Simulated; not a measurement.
Start from Sn (space group I4_1/amd, No. 141; a = 5.947 Å, c = 3.212 Å). Axes: x, y, z lie along a, b, c of the conventional cell.

Level of theory: DFT with PBE, PAW potentials and a 420 eV plane-wave cutoff, no spin-orbit coupling.

One thing is altered: strain tensor (xx, yy, zz, yz, xz, xy) = (+0.39, −0.76, +0.17, −0.08, +2.09, −1.36) %; the atoms relax in the strained cell.

Problem. Predict the new energy relative to the base.

Solution. The energy grows by 4.7 meV/atom.

Problem. Estimate the effect on the largest internal atomic displacement.

Solution. The largest internal atomic displacement amounts to 0.036 Å.

Without a gap, meshes like the base's 16×16×16 leave anisotropic stresses uncertain by several tenths of a GPa, and small strain energies with them. Whether these cells are dynamically stable was not tested.
